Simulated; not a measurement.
Start from ZnGeP₂ in the chalcopyrite structure (space group I-42d, No. 122; a = 5.4999 Å, c = 10.8447 Å). Axes: x, y, z lie along a, b, c of the conventional cell.

Method: Kohn–Sham DFT with the PBE functional, run with PAW and 420 eV plane waves, without spin-orbit coupling.

Strains are applied to the cell and any free atomic positions relax.

One change was made to it. Results:

The energy grows by 2.3 meV/atom; the pressure (mean of the normal stresses, compression positive) is nearly the same (0.00 GPa against 0.02 GPa).

Q: Which of these changes matches the shifts?
(A) tensor shear ε_xz = +0.40 %
(B) tensor shear ε_xz = +1.60 %
(C) tensor shear ε_xz = +1.20 %
(D) tensor shear ε_xz = +2.00 %
(E) tensor shear ε_xz = +0.80 %

A: C, tensor shear ε_xz = +1.20 %. For comparison, the energy relative to the base in the other runs: tensor shear ε_xz = +0.40 % gives +0.3 meV/atom; tensor shear ε_xz = +0.80 % gives +1.0 meV/atom; tensor shear ε_xz = +2.00 % gives +6.4 meV/atom; tensor shear ε_xz = +1.60 % gives +4.1 meV/atom.

Whether these cells are dynamically stable was not tested.
